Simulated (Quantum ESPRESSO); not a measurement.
**Input and output of a self-consistent single point for HfMg6Mo (Amm2, 8 atoms in the cell) (Quantum ESPRESSO)**

Method: LDA (PZ), GBRV 1.5 ultrasoft (LDA) pseudopotentials (plane waves; Quantum ESPRESSO).

This input was run:

```fortran
&control
   calculation = 'scf',
   prefix = 'pwscf',
   outdir = './tmp',
   pseudo_dir = './',
   tprnfor = .true.,
   tstress = .true.,
/
&system
   ibrav = 0,
   nat = 8,
   ntyp = 3,
   ecutwfc = 40,
   ecutrho = 320,
   occupations = 'smearing',
   smearing = 'fd',
   degauss = 0.0073499,
/
&electrons
   conv_thr = 1.0d-9,
/
ATOMIC_SPECIES
Mg    24.3050  mg_lda_v1.4.uspp.F.UPF
Hf   178.4900  hf_lda_v1.uspp.F.UPF
Mo    95.9500  mo_lda_v1.uspp.F.UPF
ATOMIC_POSITIONS crystal
Mg    0.0000000000    0.8206000000    0.3285200000
Mg    0.0000000000    0.3285200000    0.8206000000
Mg    0.0000000000    0.3270300000    0.3270300000
Mg    0.5000000000    0.6847400000    0.1705600000
Mg    0.5000000000    0.1705600000    0.6847400000
Mg    0.5000000000    0.1692400000    0.1692400000
Hf    0.5000000000    0.6975600000    0.6975600000
Mo    0.0000000000    0.8017400000    0.8017400000
K_POINTS automatic
4 4 4  0 0 0
CELL_PARAMETERS angstrom
   4.9015700000     0.0000000000     0.0000000000
   0.0000000000     3.0539000000     5.5731350000
   0.0000000000    -3.0539000000     5.5731350000
```

The program printed (abridged):

```
     Message from routine setup:
     using ibrav=0 with symmetry is DISCOURAGED, use correct ibrav instead
     G-vector sticks info
     --------------------
     sticks:   dense  smooth     PW     G-vecs:    dense   smooth      PW
     Sum        2833    1417    419               108799    38501    6103

     bravais-lattice index     =            0
     lattice parameter (alat)  =       9.2626  a.u.
     unit-cell volume          =    1125.9424 (a.u.)^3
     number of atoms/cell      =            8
     number of atomic types    =            3
     number of electrons       =        86.00
     number of Kohn-Sham states=           52
     kinetic-energy cutoff     =      40.0000  Ry
     charge density cutoff     =     320.0000  Ry
     scf convergence threshold =      1.0E-09
     mixing beta               =       0.7000
     number of iterations used =            8  plain     mixing
     Exchange-correlation= SLA  PZ   NOGX NOGC
                           (   1   1   0   0   0   0   0)

     crystal axes: (cart. coord. in units of alat)
               a(1) = (   1.000000   0.000000   0.000000 )
               a(2) = (   0.000000   0.623045   1.137010 )
               a(3) = (   0.000000  -0.623045   1.137010 )

     reciprocal axes: (cart. coord. in units 2 pi/alat)
               b(1) = (  1.000000  0.000000 -0.000000 )
               b(2) = ( -0.000000  0.802510  0.439750 )
               b(3) = (  0.000000 -0.802510  0.439750 )

     ./mg_lda_v1.4.uspp.F.UPF
     Pseudo is Ultrasoft, Zval = 10.0
     Using radial grid of  821 points,  7 beta functions with:
     Q(r) pseudized with  8 coefficients,  rinner =    1.200   1.200   1.200
                                                       1.200   1.200

     ./hf_lda_v1.uspp.F.UPF
     Pseudo is Ultrasoft + core correction, Zval = 12.0
     Using radial grid of  921 points,  8 beta functions with:
     Q(r) pseudized with  6 coefficients,  rinner =    1.200   1.200   1.200
                                                       1.200   1.200   1.200
                                                       1.200

     ./mo_lda_v1.uspp.F.UPF
     Pseudo is Ultrasoft + core correction, Zval = 14.0
     Using radial grid of  889 points,  6 beta functions with:
     Q(r) pseudized with  6 coefficients,  rinner =    1.000   1.000   1.000
                                                       1.000   1.000

     atomic species   valence    mass     pseudopotential
     Mg               10.00    24.30500     Mg( 1.00)
     Hf               12.00   178.49000     Hf( 1.00)
     Mo               14.00    95.95000     Mo( 1.00)

      4 Sym. Ops. (no inversion) found

   Cartesian axes

     site n.     atom                  positions (alat units)
         1        Mg     tau(   1) = (   0.0000000   0.3065881   1.3065611  )
         2        Mg     tau(   2) = (   0.0000000  -0.3065881   1.3065611  )
         3        Mg     tau(   3) = (   0.0000000   0.0000000   0.7436729  )
         4        Mg     tau(   4) = (   0.5000000   0.3203574   0.9724848  )
         5        Mg     tau(   5) = (   0.5000000  -0.3203574   0.9724848  )
         6        Mg     tau(   6) = (   0.5000000   0.0000000   0.3848552  )
         7        Hf     tau(   7) = (   0.5000000   0.0000000   1.5862656  )
         8        Mo     tau(   8) = (   0.0000000   0.0000000   1.8231731  )

     number of k points=    21  Fermi-Dirac smearing, width (Ry)=  0.0073
                       cart. coord. in units 2pi/alat
        k(    1) = (   0.0000000   0.0000000   0.0000000), wk =   0.0312500
        k(    2) = (   0.0000000  -0.2006275   0.1099374), wk =   0.1250000
        k(    3) = (   0.0000000   0.4012550  -0.2198749), wk =   0.0625000
   [... 18 lines left out ...]

     Dense  grid:   108799 G-vectors     FFT dimensions: (  54,  72,  72)

     Smooth grid:    38501 G-vectors     FFT dimensions: (  40,  50,  50)

     Initial potential from superposition of free atoms

     starting charge      82.1979, renormalised to      86.0000

     negative rho (up, down):  1.122E-01 0.000E+00

     Self-consistent Calculation

     iteration #  1     ecut=    40.00 Ry     beta= 0.70
     Davidson diagonalization with overlap
     ethr =  1.00E-02,  avg # of iterations =  5.4

     negative rho (up, down):  1.061E-01 0.000E+00

     total energy              =   -1046.13752532 Ry
     estimated scf accuracy    <       4.83250267 Ry

     iteration #  2     ecut=    40.00 Ry     beta= 0.70
     Davidson diagonalization with overlap
     ethr =  5.62E-03,  avg # of iterations =  4.0

     negative rho (up, down):  1.066E-01 0.000E+00

     total energy              =   -1047.11375510 Ry
     estimated scf accuracy    <       8.12772829 Ry

     iteration #  3     ecut=    40.00 Ry     beta= 0.70
     Davidson diagonalization with overlap
     ethr =  5.62E-03,  avg # of iterations =  4.0

     negative rho (up, down):  1.079E-01 0.000E+00

     total energy              =   -1047.89355343 Ry
     estimated scf accuracy    <       1.36192899 Ry

   [... 9 blocks of this kind left out ...]

     iteration # 13     ecut=    40.00 Ry     beta= 0.70
     Davidson diagonalization with overlap
     ethr =  3.26E-12,  avg # of iterations =  4.7

     negative rho (up, down):  1.114E-01 0.000E+00

     total energy              =   -1048.33299745 Ry
     estimated scf accuracy    <          2.2E-09 Ry

     iteration # 14     ecut=    40.00 Ry     beta= 0.70
     Davidson diagonalization with overlap
     ethr =  2.58E-12,  avg # of iterations =  2.0

     negative rho (up, down):  1.114E-01 0.000E+00

     End of self-consistent calculation

          k = 0.0000 0.0000 0.0000 (  4817 PWs)   bands (ev):

   -66.9786 -66.9719 -66.7299 -66.7279 -66.7091 -66.7070 -53.7478 -52.1972
   -34.4443 -34.4363 -34.4266 -34.4238 -34.3931 -34.3592 -34.2088 -34.1874
   -34.1872 -34.1793 -34.1768 -34.1657 -34.1386 -34.1364 -34.1340 -34.1292
   -34.1277 -34.1196 -26.3852 -26.3472 -26.3452 -22.4623 -22.4519 -22.2975
     1.0694   5.2352   5.4173   5.5204   5.8658   6.0479   6.5487   6.6513
     7.1188   7.1611   7.7248   8.3139   8.6048   8.8009   9.1013   9.9762
    10.3368  10.4591  11.0308  11.3220

          k = 0.0000-0.2006 0.1099 (  4793 PWs)   bands (ev):

   -66.9786 -66.9719 -66.7296 -66.7282 -66.7088 -66.7072 -53.7478 -52.1972
   -34.4442 -34.4362 -34.4264 -34.4238 -34.3930 -34.3590 -34.2055 -34.1901
   -34.1843 -34.1790 -34.1771 -34.1683 -34.1373 -34.1361 -34.1343 -34.1299
   -34.1279 -34.1212 -26.3852 -26.3473 -26.3455 -22.4623 -22.4524 -22.2975
     1.4275   3.9791   4.9666   5.0757   6.1421   6.3274   6.6664   7.2179
     7.4298   7.6438   7.9890   8.3269   8.7117   8.7580   9.6775   9.6957
    10.1449  10.5101  11.2600  11.3271

   [... 19 blocks of this kind left out ...]

     the Fermi energy is     8.0198 ev

!    total energy              =   -1048.33299745 Ry
     estimated scf accuracy    <          5.4E-10 Ry
     smearing contrib. (-TS)   =      -0.01092245 Ry
     internal energy E=F+TS    =   -1048.32207500 Ry

     The total energy is F=E-TS. E is the sum of the following terms:
     one-electron contribution =    -677.34396424 Ry
     hartree contribution      =     334.88880913 Ry
     xc contribution           =    -192.92222534 Ry
     ewald contribution        =    -512.94469455 Ry

     convergence has been achieved in  14 iterations

     negative rho (up, down):  1.114E-01 0.000E+00

     Forces acting on atoms (cartesian axes, Ry/au):

     atom    1 type  1   force =     0.00000000   -0.00325138    0.00233884
     atom    2 type  1   force =     0.00000000    0.00325138    0.00233884
     atom    3 type  1   force =     0.00000000    0.00000000   -0.00199279
     atom    4 type  1   force =     0.00000000    0.00246481   -0.00264144
     atom    5 type  1   force =     0.00000000   -0.00246481   -0.00264144
     atom    6 type  1   force =     0.00000000    0.00000000    0.00077387
     atom    7 type  2   force =     0.00000000    0.00000000    0.00903905
     atom    8 type  3   force =     0.00000000    0.00000000   -0.00721492

     Total force =     0.014018     Total SCF correction =     0.000055

     negative rho (up, down):  1.114E-01 0.000E+00
          total   stress  (Ry/bohr**3)                   (kbar)     P=      -40.06
  -0.00032131   0.00000000   0.00000000          -47.27        0.00        0.00
   0.00000000  -0.00023821  -0.00000000            0.00      -35.04       -0.00
   0.00000000   0.00000000  -0.00025738            0.00        0.00      -37.86

   JOB DONE.
```

The run converged in 14 iterations.

The starting cell comes from a database of computed structures (which also holds hypothetical and non-ambient phases and stackings), without a prior relaxation at this level. Spin polarisation is off. With a pressure of about -4 GPa the cell is away from its equilibrium volume at this level.

Cost on one core of a shared machine: roughly 2 min.
